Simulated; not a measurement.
## WC: response to strain

The reference is WC (space group P-6m2, No. 187; relaxed with 0.1 eV smearing).

```
CELL_PARAMETERS angstrom
      2.92257     0.00000     0.00000
     -1.46128     2.53102     0.00000
      0.00000     0.00000     2.84637
ATOMIC_POSITIONS crystal
  W  0.00000 0.00000 0.00000
  C  0.66667 0.33333 0.50000
```

Cartesian axes are those of the cell as printed.

Strains are applied to the cell and any free atomic positions relax; under biaxial strain the out-of-plane vector relaxes too; under stress the whole cell relaxes.

Levels (PAW, earlier PAW set): PBE (420 eV, no SOC); r2SCAN (500 eV, no spin-orbit coupling).

The base cell above is that of PBE; each level relaxes its own structures.

| case | shortest interatomic distance, PBE | shortest interatomic distance, r2SCAN |
|---|---|---|
| biaxial strain −4.18 %, plane normal [001], relaxed out of plane | 217.0 pm | … |
| biaxial strain −1.64 %, plane normal [001], relaxed out of plane | 219.2 pm | 218.4 pm |
| biaxial strain +3.91 %, plane normal [001], relaxed out of plane | 224.7 pm | 223.9 pm |
| uniaxial strain ε_yy = −0.49 % | 220.2 pm | 219.4 pm |
| uniaxial stress, 0.5 GPa compression along x | 220.7 pm | … |

Question: Some entries are withheld; estimate them.

Answer: 
- biaxial strain −4.18 %, plane normal [001], relaxed out of plane, shortest interatomic distance, r2SCAN: 216.2 pm
- uniaxial stress, 0.5 GPa compression along x, shortest interatomic distance, r2SCAN: 219.9 pm

PBE lies above r2SCAN in every row, by 0.7 pm to 0.8 pm. They put the cases in the same order.

Stability under load was not tested beyond the relaxation. All final runs are without spin polarisation.
